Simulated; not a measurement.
## CuI: energy against volume

CuI (zinc blende, F-43m, 28.085 Å³/atom at rest, cube axes along x, y and z) under an equal strain ε along all three axes. PBE in a plane-wave DFT program (PAW, default set), 420 eV, 9×9×9 Γ-centred mesh, Fermi-Dirac smearing 0.05 eV; ions are relaxed within the symmetry of each cell.

Here V stands for volume and E for E less E0.

| volume (Å³/atom) | E less E0 (meV/atom) | pressure (GPa) |
|---|---|---|
| 25.633 | ? | ? |
| 26.434 | 13.30 | 2.76 |
| 26.840 | 7.30 | 1.98 |
| 27.251 | 3.17 | 1.26 |
| 27.666 | 0.76 | 0.60 |
| 28.085 | 0.00 | -0.01 |
| 28.509 | 0.77 | -0.57 |
| 28.936 | 2.98 | -1.08 |
| 29.368 | 6.54 | -1.55 |
| 29.804 | 11.37 | -1.99 |

Task: Using the third-order Birch-Murnaghan form, a cubic in V^(-2/3), estimate the missing E at V = 25.633 from the other rows, showing the fit.

Result: With u = V^(-2/3) - 0.1083, the rows have u = 0.0043916, 0.0032522, 0.0021278, 0.0010207, -0.0000693, -0.0011451, -0.0022019, -0.0032449, -0.0042720. Least squares gives E = 0.000 + 73.3·u + 656212·u² + 3771389·u³. Residuals (row less fit): 0.003, -0.009, 0.007, -0.002, 0.002, -0.001, 0.000, -0.003, 0.001; standard error 0.005 (degrees of freedom: 5). Its minimum lies at u = -0.0000559, so V0 = (0.1082441)^(-3/2) = 28.08. There d²E/du² = 1311000 and d³E/du³ = 2.263e7, so B0 = (4/9) × 28.08^(-7/3) × 1311000 × 0.160218 = 39.0 GPa (the last factor turns the table's units into GPa). At the withheld row, u = 0.0067272, so E = 0.000 + 73.3 × 0.0067272 + 656212 × 0.0067272² + 3771389 × 0.0067272³ = 31.338 meV/atom. The calculation gives 31.34 meV/atom, which the fit meets to the printed digits. The row lies outside the fitted rows, so this is an extrapolation. The fitted rows scatter by less than 0.01 meV/atom, somewhat more than rounding alone would typically give.

Other structures, which can take over under pressure, weren't tried. Rows are the converged runs of the series near zero and its far end; series whose fitted rows scatter by over a few per cent of the range, as at a crossing or softening among them, aren't shown in this form.
